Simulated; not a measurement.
Cell of (MgS)2/(ZnSe)6 zinc blende (001) superlattice on GaAs (MgS held in this type, which need not be the stable form), relaxed at this level with a, b, angles of the cell held:

```yaml
crystal:
  lattice:
    - [4.06417, 0.00000, 0.00000]
    - [0.00000, 4.06417, 0.00000]
    - [0.00000, 0.00000, 22.78134]
  atoms:
    - { symbol: Mg, position: [0.00000, 0.00000, 0.00511] }
    - { symbol: S, position: [0.50000, 0.00000, 0.06705] }
    - { symbol: Mg, position: [0.50000, 0.50000, 0.12896] }
    - { symbol: S, position: [0.00000, 0.50000, 0.19039] }
    - { symbol: Zn, position: [0.00000, 0.00000, 0.24659] }
    - { symbol: Se, position: [0.50000, 0.00000, 0.30917] }
    - { symbol: Zn, position: [0.50000, 0.50000, 0.37179] }
    - { symbol: Se, position: [0.00000, 0.50000, 0.43443] }
    - { symbol: Zn, position: [0.00000, 0.00000, 0.49722] }
    - { symbol: Se, position: [0.50000, 0.00000, 0.55984] }
    - { symbol: Zn, position: [0.50000, 0.50000, 0.62263] }
    - { symbol: Se, position: [0.00000, 0.50000, 0.68525] }
    - { symbol: Zn, position: [0.00000, 0.00000, 0.74804] }
    - { symbol: Se, position: [0.50000, 0.00000, 0.81063] }
    - { symbol: Zn, position: [0.50000, 0.50000, 0.87346] }
    - { symbol: Se, position: [0.00000, 0.50000, 0.93603] }
```

All values below come from PBE (plane waves to 420 eV, PAW). No spin–orbit coupling. Its k-point mesh 6×6×1, Fermi–Dirac width 0.01 eV.

Give the plane-averaged electrostatic potential energy of an electron along the normal (the smooth PAW potential), about its mean over the cell.


```
z (Å) | V (eV)
    0.000 | ## -2.13
    0.285 | ### -1.93
    0.570 | ##################### 0.12
    0.712 | ########################### 0.77
    0.997 | ##################### 0.04
    1.281 | ############# -0.87
    1.566 | ########### -1.01
    1.851 | ############## -0.72
    1.993 | ################## -0.24
    2.278 | ############################ 0.85
    2.563 | ################# -0.41
    2.848 | # -2.21
    2.990 |  -2.31
    3.275 | ############## -0.74
    3.560 | ########################### 0.75
    3.844 | ################### -0.18
    4.129 | ############ -0.94
    4.272 | ########### -1.01
    4.556 | ############ -0.91
    4.841 | ############### -0.60
    5.126 | ################# -0.31
    5.411 | ############# -0.82
    5.553 | ########### -1.01
    5.838 | ############## -0.70
    6.122 | #################### 0.03
    6.407 | ####################### 0.33
    6.550 | ######################### 0.60
    6.834 | ########################### 0.80
    7.119 | ############################ 0.85
    7.404 | ########################### 0.73
    7.689 | ####################### 0.31
    7.831 | ##################### 0.13
    8.116 | ################# -0.32
    8.401 | ############ -0.98
    8.685 | ############## -0.72
    8.970 | #################### 0.02
    9.113 | ##################### 0.14
    9.397 | ######################### 0.60
    9.682 | ########################### 0.81
    9.967 | ############################ 0.86
   10.109 | ########################### 0.82
   10.394 | ########################## 0.62
   10.679 | ###################### 0.18
   10.964 | ################## -0.26
   11.248 | ############ -0.95
   11.391 | ############ -0.96
   11.675 | ################# -0.32
   11.960 | ##################### 0.14
   12.245 | ######################### 0.59
   12.530 | ########################### 0.82
   12.672 | ############################ 0.87
   12.957 | ########################### 0.83
   13.242 | ########################## 0.65
   13.526 | ###################### 0.20
   13.669 | ##################### 0.08
   13.954 | ############### -0.65
   14.238 | ############ -0.96
   14.523 | ################# -0.33
   14.808 | ###################### 0.15
   14.950 | ####################### 0.31
   15.235 | ########################### 0.75
   15.520 | ############################ 0.88
   15.805 | ############################ 0.85
   16.089 | ########################## 0.67
   16.232 | ######################## 0.42
   16.516 | ##################### 0.10
   16.801 | ############### -0.61
   17.086 | ############ -0.95
   17.228 | ############## -0.75
   17.513 | #################### 0.01
   17.798 | ####################### 0.30
   18.083 | ########################### 0.76
   18.367 | ############################ 0.89
   18.510 | ############################ 0.90
   18.795 | ########################### 0.80
   19.079 | ######################## 0.45
   19.364 | ##################### 0.13
   19.649 | ############### -0.56
   19.791 | ############# -0.86
   20.076 | ############## -0.72
   20.361 | ##################### 0.05
   20.646 | ####################### 0.37
   20.788 | ########################## 0.65
   21.073 | ############################ 0.91
   21.358 | ############################# 0.96
   21.642 | ############################ 0.85
   21.927 | ############################ 0.86
   22.069 | ############################## 1.12
   22.354 | ############################# 0.95
   22.639 | ######### -1.26
```
